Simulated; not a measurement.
Consider this model of tetragonal PbTiO3. The frame is taken from a snapshot of dynamics held at 600 K (mean kinetic temperature of the stretch 582 K), run with the CHGNet potential and a short-range wall. The name is that of the starting crystal, which the dynamics can distort; the cell is held at a set size, which can lie a per cent or two off the relaxed lattice, and any defect was built in by hand and is neutral. The stretch lasted under a few ps.

```xyz
40
Lattice="7.6376 0.0000 0.0000 0.0000 7.6376 0.0000 0.0000 0.0000 9.5117" Properties=species:S:1:pos:R:3 pbc="T T T"
Pb     0.0189     0.0267     4.7995
Ti     2.1297     1.9592     2.5278
O      1.8566     1.8486     0.6621
O      0.2021     1.7002     3.1704
O      2.0987     0.0412     2.8654
Pb     0.0598     7.5530     9.3397
Ti     1.9478     1.9902     7.2342
O      2.3150     1.9283     5.4645
O      0.0010     1.9473     7.7416
O      1.9822     0.0622     7.8433
Pb     7.4305     3.6555     4.5364
Ti     1.8878     5.8384     2.6208
O      2.0234     5.7946     0.9235
O      7.5461     6.0534     2.6968
O      1.8872     3.7556     3.2212
Pb     0.0321     3.9098     9.3079
Ti     1.9569     5.9301     7.1247
O      2.0220     5.7989     5.3454
O      0.0303     5.8160     7.7667
O      1.8572     4.0759     7.6101
Pb     3.9211     0.1833     4.6618
Ti     5.9513     2.0037     2.4287
O      5.7819     1.9104     0.7516
O      3.9820     2.0290     2.9424
O      5.7234     0.0174     3.2012
Pb     3.6507     7.5991     0.0037
Ti     5.7462     1.9350     7.2607
O      5.9590     2.0763     5.5758
O      3.7587     1.9439     7.9037
O      5.8298     0.0824     7.6852
Pb     3.6995     3.6810     4.6221
Ti     5.7012     5.7632     2.4582
O      5.5287     5.9470     0.8062
O      3.7480     5.6707     3.1243
O      6.0719     3.8681     2.7403
Pb     3.8795     3.6773     9.4320
Ti     5.7410     5.8033     7.2833
O      5.7247     5.7543     5.5757
O      3.8278     5.9450     7.5684
O      5.7153     3.7894     7.9656
```

These are PBE, scalar-relativistic without spin-orbit coupling (plane waves to 420 eV, PAW) values and carry that method's errors. Sampling: a 2×2×2 Γ-centred mesh; Fermi-Dirac width 0.02 eV; no spin polarisation.

Q: What static pressure (without the ions' kinetic part) does the frame have on this sampling and cutoff?

A: 3.47 GPa

Q: Predict the force on each atom.

A: 
```
atom     Fx     Fy     Fz
----  -----  -----  -----
Pb1   -0.45  -0.57  -0.99
Ti2   -2.04  -0.87  -2.27
O3     0.68   0.76   1.90
O4    -0.98   0.92  -0.42
O5     0.46   1.21   0.85
Pb6   -0.27   0.69   0.68
Ti7    0.20   0.60   0.08
O8    -1.50  -0.11   1.32
O9     1.10   0.33  -0.10
O10   -0.92   1.03  -0.57
Pb11   1.54   1.17   0.92
Ti12  -0.05  -0.49   0.81
O13    0.08  -0.23  -1.93
O14    1.44  -0.76   1.02
O15   -0.38   0.05  -0.85
Pb16   0.56  -0.21   0.00
Ti17   0.57  -1.84  -1.07
O18   -0.58   0.60   0.60
O19   -0.28   0.01  -0.07
O20    0.52  -2.18   0.44
Pb21   0.21  -1.74  -0.21
Ti22  -0.38  -1.99   1.26
O23    0.16  -0.08  -1.07
O24    0.37   0.19  -0.24
O25   -0.18   0.99  -0.24
Pb26   0.47  -0.09   0.11
Ti27   0.32  -0.27   2.20
O28   -0.63  -0.42  -1.70
O29    0.20   0.22  -0.62
O30   -0.45   0.04   0.03
Pb31   0.42   2.05   0.60
Ti32  -0.52   1.33   2.40
O33   -0.10  -0.14  -2.57
O34    1.50  -0.30  -0.12
O35   -0.65  -0.70   0.06
Pb36  -0.46   0.73   0.10
Ti37  -0.71  -0.01  -0.06
O38    0.47  -0.12  -0.58
O39    0.31  -0.54   0.76
O40   -0.07   0.77  -0.47
```
(forces in eV/Å)
